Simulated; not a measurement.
**TaS2: pressure series**

Take TaS$_{2}$ (space group R3m, No. 160; a = 3.315 Å, c = 34.870 Å (hexagonal axes); a cell from a computed database, its experimental status unchecked; layered, stacked along the Cartesian z axis) as the base.

Cell and atoms are relaxed at each pressure.

Method: PBE-D3(BJ) (PAW, spin-orbit coupling left out), earlier PAW set.

```csv
change,lattice parameter a,c/a ratio
base,3.315 Å,10.518
pressure −2 GPa,3.341 Å,10.889
pressure −1 GPa,3.328 Å,10.654
pressure 0.3 GPa,3.312 Å,10.484
pressure 0.7 GPa,3.308 Å,10.446
pressure 1.5 GPa,3.299 Å,10.382
pressure 3 GPa,___,___
pressure 5 GPa,3.264 Å,10.210
pressure 7.5 GPa,3.242 Å,10.141
pressure 10 GPa,3.221 Å,10.097
```

**Question.** Some entries are withheld; estimate them.

**Answer.** 
- pressure 3 GPa, lattice parameter a: 3.284 Å
- pressure 3 GPa, c/a ratio: 10.292

Load acts through the strain it causes; cell and atoms are relaxed under it. Whether these cells are dynamically stable was not tested. Competing high-pressure phases were not computed. All final runs are without spin polarisation. TaS2 has a high density of states at the Fermi level and may be magnetic at this level.
